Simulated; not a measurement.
Take NaCl in the rock salt structure (space group Fm-3m, No. 225; a = 5.608 Å) as the base.

Now apply this change: every Na is replaced by Rb, then cell and atoms are relaxed.

Levels (PAW): r2SCAN (500 eV, no spin-orbit coupling); HSE06+SOC (420 eV, spin-orbit coupling included).

The geometry is relaxed with r2SCAN.

| Item | Value |
|---|---|
| r2SCAN valence-band top at Γ | 0.00, 0.00, 0.00 eV |
| r2SCAN lowest conduction level above the VBM at special points | Γ 5.55 eV; X 6.67 eV; U 7.41 eV |

With HSE06+SOC at the same geometry, the valence-band top at Γ (three highest Kramers pairs, from the VBM) changes from 0.00, 0.00, 0.00 eV to 0.00, 0.00, -0.14 eV; the lowest conduction level above the VBM at special points changes from Γ 5.55 eV; X 6.67 eV; U 7.41 eV to Γ 6.20 eV; X 7.46 eV; U 8.20 eV. The threefold valence maximum splits by Δso ≈ 0.14 eV.

Single points use the geometry relaxed with r2SCAN. Differences between runs with and without spin-orbit coupling are approximate. The levels and masses belong to the bands next to the band gap. Whether these cells are dynamically stable was not tested.
